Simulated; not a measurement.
Start from Sn in the diamond structure (space group Fd-3m, No. 227; a = 6.474 Å; relaxed with 0.1 eV smearing). Axes: x, y, z lie along the cube axes.

Computed with LDA (plane waves to 420 eV, PAW, no SOC).

Base values:

| Item | Value |
|---|---|
| Shortest interatomic distance | 2.804 Å |
| Pressure | 0.0 GPa |

It is then changed as follows: the cell is compressed by 1.00 % along z with no lateral relaxation; the atoms relax in the strained cell.

Q: Estimate the effect on the energy relative to the base.

A: The energy rises by 0.7 meV/atom.

Q: Predict the new shortest interatomic distance.

A: The shortest interatomic distance shrinks by 0.0093 Å to 2.794 Å.

Q: Predict the new pressure.

A: The pressure (mean of the normal stresses, compression positive) goes from zero to 0.5 GPa.

No phonon test of stability was made.

The program is a code for electronic structure.
